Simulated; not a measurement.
Consider CdTe in the zinc blende structure (space group F-43m, No. 216; a = 6.489 Å).

Perturbation: Zn takes the place of Cd on all its sites; the structure is relaxed again.

Levels (PAW): PBEsol (420 eV, no SOC); r2SCAN (500 eV, no SOC); HSE06 (420 eV, no spin-orbit coupling).

At the geometry relaxed with PBEsol, these levels gave the following band gaps, in shuffled order: (a) 1.24 eV, (b) 2.37 eV, (c) 1.91 eV.

Problem. Match each gap to its level.

Solution. (a) PBEsol; (b) HSE06; (c) r2SCAN.

Single points use the geometry relaxed with PBEsol. With Te present, leaving out spin-orbit coupling can change the band edges. Stability against distortions was not tested.
